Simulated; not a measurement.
Consider the following.

```yaml
crystal:
  lattice:
    - [5.73561, 0.11471, 0.00000]
    - [0.11471, 5.73561, 0.00000]
    - [0.00000, 0.00000, 5.73561]
  atoms:
    - { symbol: Cs, position: [0.00000, 0.00000, 0.00000] }
    - { symbol: Pb, position: [0.50000, 0.50000, 0.50000] }
    - { symbol: Cl, position: [0.50000, 0.00000, 0.50000] }
    - { symbol: Cl, position: [0.00000, 0.50000, 0.50000] }
    - { symbol: Cl, position: [0.50000, 0.50000, 0.00000] }
```

No spin polarisation.

All numbers come from PBE, without spin-orbit coupling. Γ-centred 6×6×6 mesh, Fermi–Dirac width 0.05 eV.

Q: Predict the space group, pressure and gap character.

A: 
- Space group = Cmmm (No. 65)
- Pressure (mean of the normal stresses, compression positive) = 0.00 GPa
- Gap character = direct at T

With Pb present, leaving out spin-orbit coupling can change the band edges. The cells carry an imposed strain or load. No phonon test of stability was made. The cell was made from CsPbCl$_{3}$ in the cubic perovskite structure (space group Pm-3m, No. 221) by this change: tensor shear ε_xy = +2.00 %. Many cubic perovskites are stable only at high temperature; tilts and polar distortions were not tested. This is not the structure that CsPbCl3 has at room temperature and ambient pressure.
